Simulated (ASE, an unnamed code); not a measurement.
One thermal frame of composition CaAl2(SiO4)2, cell Ca6Al12Si12O48, a disordered model (melt or glass) begun from atoms placed at random on a lattice, not from a known crystal, and held for only 1.2 ps well above this temperature first [in the CHGNet run: some atoms moved, others hardly; mean temperature 2274 K (target 2290 K); density 2.42 g/cm³, volume +5 % from the start cell's], 2290 K, computed in the unnamed code (plane waves, PAW) at several levels on the same positions and k-sampling (Γ only); no spin polarisation or spin-orbit coupling.

Warnings of the HSE06 run: stress exchange threshold loose, stress scf threshold loose. 

The frame comes from MD with CHGNet (ASE). The base level is PBE (cutoff 420 eV), whose static pressure on this k-sampling is -1.0 GPa. On the run's last frame a denser k-mesh moved the forces by 0.023 eV/Å rms, the static pressure by -0.04 GPa and the free energy by -1 meV/atom, which is about how far such values are converged. That check is the base level's; hybrids converge more slowly with the size of the cell. Differences between levels on one k-sampling err less than the absolute values. Cutoffs of the other levels: 500 eV for r2SCAN, the files' default (420 eV for most) otherwise. Volume per atom 14.67 Å³.

```json
[
 {"level": "PBE", "static pressure less the base's (GPa)": "0", "rms force change from the base (eV/Å)": "0", "gap at the supercell's Γ (eV)": "1.15", "cost": "(base)"},
 {"level": "r2SCAN", "static pressure less the base's (GPa)": "[?]", "rms force change from the base (eV/Å)": "0.22", "gap at the supercell's Γ (eV)": "[?]", "cost": "about 110 core-seconds (a rough figure)"},
 {"level": "HSE06", "static pressure less the base's (GPa)": "[?]", "rms force change from the base (eV/Å)": "0.30", "gap at the supercell's Γ (eV)": "[?]", "cost": "around 8 core-minutes (rough)"}
]
```

Problem. Some entries are withheld; supply them.

Solution. 
- r2SCAN, static pressure less the base's (GPa): -4.1
- r2SCAN, gap at the supercell's Γ (eV): 1.38
- HSE06, static pressure less the base's (GPa): -4.4
- HSE06, gap at the supercell's Γ (eV): 2.07

The unnamed code is an electronic-structure program.
